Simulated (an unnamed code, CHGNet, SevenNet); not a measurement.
# LaOF (P4/nmm, No. 129; start mp-7100): properties by level of theory

```csv
level (code),lattice constant a (Å),c axis length (Å)
CHGNet 0.3.0 (CHGNet),4.092,5.855
CHGNet-r²SCAN (CHGNet),___,5.817
SevenNet-0 (SevenNet),4.097,5.850
SevenNet-l3i5 (SevenNet),4.092,5.858
PBEsol (unnamed code),___,5.778
```

Problem. Fill in the missing entries.

Solution. 
- CHGNet-r²SCAN (CHGNet), lattice constant a (Å): 4.072
- PBEsol (unnamed code), lattice constant a (Å): 4.040

Caveats: the relaxation could not lower the start's symmetry, so the cell can be a saddle point above a distorted one (CHGNet 0.3.0, CHGNet-r²SCAN, SevenNet-0, SevenNet-l3i5, PBEsol). The unnamed code's density-functional and Hartree–Fock values are scalar-relativistic unless marked +SOC, with PAW data made under PBE.

The computed numbers hold no vibrational or temperature effects.

A start named mp-… is a Materials Project structure, which can be a computed phase never made.
